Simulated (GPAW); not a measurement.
## Short convergence ladders for a (110) slab of GaAs (cut from a parent of space group no. 216; 8 atoms in the cell)

```yaml
crystal:
  lattice:
    - [5.67825, 0.00000, 0.00000]
    - [0.00000, 4.01513, 0.00000]
    - [0.00000, 0.00000, 20.02272]
  atoms:
    - { symbol: As, position: [0.25000, 0.25000, 0.34960] }
    - { symbol: As, position: [0.75000, 0.75000, 0.44987] }
    - { symbol: As, position: [0.25000, 0.25000, 0.55014] }
    - { symbol: As, position: [0.75000, 0.75000, 0.65040] }
    - { symbol: Ga, position: [0.00000, 0.25000, 0.44987] }
    - { symbol: Ga, position: [0.50000, 0.75000, 0.34960] }
    - { symbol: Ga, position: [0.00000, 0.25000, 0.65040] }
    - { symbol: Ga, position: [0.50000, 0.75000, 0.55014] }
```

Base method: PBEsol, LCAO dzp, GPAW PAW datasets PBEsol (made by gpaw-setup) (GPAW).

Base settings: mode = lcao; h = 0.2 Å; basis = dzp; xc = PBEsol; kpts = 2 3 1; mesh shift (steps) = 0 0 0; occupations.name = fermi-dirac; occupations.width = 0.02 eV; convergence.density = 1e-05 e/electron; convergence.energy = 1e-05 eV/electron.

Core times come from one kind of shared machine, to one figure; runs under 30 s give none.

**The vacuum**

The mesh stays at the base's, so the ladder's end is converged at best in this setting alone.

Only quantities that move along the ladder and can be compared are tabulated; forces are left out, as grid noise moves with the cell; the gap is left out on so coarse a mesh.

```tsv
vacuum between outermost atoms (Å)	free energy less the last step's (meV/atom)	core time / last (rough)
3.0	-79.88	1.0
5.0	1.78	1.0
7.0	0.31	0.4
10.0	0.01	0.7
14.0	0.01	1
30.0	0.00	1
```

Smallest vacuum between outermost atoms (Å) that holds the free energy within 2 meV/atom of the last step, with all finer ones: 5.0; the step before is off by 80 meV/atom.

**The k-point mesh**

Only quantities that move along the ladder and can be compared are tabulated.

| kpts | free energy less the last step's (meV/atom) | largest difference of a force vector from the last step's (eV/Å) | core time / last (rough) |
|---|---|---|---|
| 1 2 1 | 169.08 | 0.647 | 0.3 |
| 2 3 1 | 47.22 | 0.076 | 0.6 |
| 3 3 1 | 49.26 | 0.122 | 0.3 |
| 3 5 1 | 6.21 | 0.028 | 0.5 |
| 4 6 1 | 0.98 | 0.007 | 1 |
| 5 7 1 | 0.00 | 0.000 | 1 |

Coarsest kpts that holds the free energy within 2 meV/atom of the last step, with all finer ones: 4 6 1; the step before is off by 6.2 meV/atom.

Coarsest kpts that holds the forces within 0.02 eV/Å of the last step, with all finer ones: 4 6 1; the step before is off by 0.028 eV/Å.

**The real-space grid spacing**

The mesh stays at the base's, so the ladder's end is converged at best in this setting alone.

Only quantities that move along the ladder and can be compared are tabulated; the gap is left out on so coarse a mesh.

| h | free energy less the last step's (meV/atom) | largest difference of a force vector from the last step's (eV/Å) | core time / last (rough) |
|---|---|---|---|
| 0.283 Å | 26.27 | 0.020 | 0.2 |
| 0.258 Å | 16.00 | 0.023 | 0.2 |
| 0.239 Å | 12.87 | 0.016 | 0.2 |
| 0.2 Å | 4.20 | 0.009 | 0.5 |
| 0.183 Å | 2.50 | 0.006 | 0.4 |
| 0.141 Å | 0.00 | 0.000 | 1 |

Coarsest h that holds the forces within 0.01 eV/Å: not settled: the last two steps still differ by 0.006 eV/Å, over half the tolerance, so the ladder does not show it.

Coarsest h that holds the free energy within 5 meV/atom: not settled: the last two steps still differ by 2.5 meV/atom, over half the tolerance, so the ladder does not show it.

On the base run: the starting cell has typed, rounded lattice constants, without a prior relaxation at this level. The slab is cut from that crystal, and its faces are unrelaxed. Its lattice was rescaled by up to half a per cent. Spin polarisation is off, though cut faces can carry moments; a gap of a slab can lie between surface states. Values carry the incompleteness of an atom-centred basis. In the base run, forces exceed 1 eV/Å.

Left out of this page: 1 run of the series outside the window shown, repeating another row's setting, or not comparable.
